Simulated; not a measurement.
## MoS2 (2×2) on HfO2(111)-slab (√3×√3), started at antiparallel, no shift, twisted by 210.0° (MoS2 trigonal-prismatic (1H); layers strained to one cell)

These are PBE+D3(BJ) (plane waves to 420 eV, PAW) values and carry that method's errors. No spin–orbit coupling; the runs are not spin-polarised; PBE gaps are too small against experiment. Its k-point mesh 5×5×1, Fermi–Dirac width 0.01 eV. A dipole correction is on. The HfO2 is a film of the cubic fluorite phase (not the monoclinic ground state), three O–Hf–O layers thick. The shared cell is narrower in the plane than bulk cubic HfO2 would give, so MoS2 is squeezed more than it would be on a thick crystal.

```
Item                                                                                                              Result
---------------------------------------------------------------------------------------------------  -------------------
gap between facing atomic planes                                                                                  2.96 Å
step of the vacuum level across the stack (top less bottom)                                                      0.00 eV
in-plane strain of MoS2 against the same sheet relaxed alone                                                      -5.3 %
interaction energy of the frozen layers                                                                     -27.5 meV/Å²
interaction energy without the D3 term at this geometry                                                      +5.4 meV/Å²
PBE gap over the mesh and listed points off it                                                                   1.59 eV
valence and conduction edges under the vacuum level of the lower face                                   5.69 and 4.10 eV
valence and conduction offsets, upper less lower, from the shift of the potential inside the sheets   +1.58 and -1.12 eV
pair of offsets from the separate layers' vacuum levels                                               +1.48 and -1.22 eV
alignment                                                                                            type I (straddling)
```

```
CELL_PARAMETERS angstrom
      5.97553     0.00000     0.00000
     -2.98776     5.17496     0.00000
      0.00000     0.00000    31.42300
ATOMIC_POSITIONS crystal
  O  0.00000 0.00000 0.27498
  O  0.33333 0.66667 0.27498
  O  0.66667 0.33333 0.27496
  Hf 0.33333 0.33333 0.30279
  Hf 0.66667 0.00000 0.30279
  Hf 0.00000 0.66667 0.30279
  O  0.33338 0.00004 0.32827
  O  0.66666 0.66662 0.32827
  O  0.99996 0.33334 0.32827
  O  0.33327 0.33332 0.37420
  O  0.66668 0.99995 0.37420
  O  0.00005 0.66673 0.37420
  Hf 0.33367 0.00039 0.39985
  Hf 0.66672 0.66633 0.39985
  Hf 0.99961 0.33328 0.39985
  O  0.00000 0.00000 0.42547
  O  0.33333 0.66667 0.42547
  O  0.66667 0.33333 0.42553
  O  0.33306 0.99980 0.47130
  O  0.66674 0.66694 0.47130
  O  0.00020 0.33326 0.47130
  Hf 0.00000 0.00000 0.49655
  Hf 0.33333 0.66667 0.49649
  Hf 0.66667 0.33333 0.49723
  O  0.33393 0.33342 0.52419
  O  0.66658 0.00051 0.52419
  O  0.99949 0.66607 0.52419
  S  0.66678 0.83201 0.61872
  S  0.66667 0.33333 0.61839
  S  0.16799 0.83477 0.61872
  S  0.16523 0.33322 0.61872
  Mo 0.83386 0.66652 0.67037
  Mo 0.83266 0.16614 0.67037
  Mo 0.33333 0.66667 0.67046
  Mo 0.33348 0.16734 0.67037
  S  0.66682 0.83294 0.72220
  S  0.66667 0.33333 0.72216
  S  0.16706 0.83388 0.72220
  S  0.16612 0.33318 0.72220
```
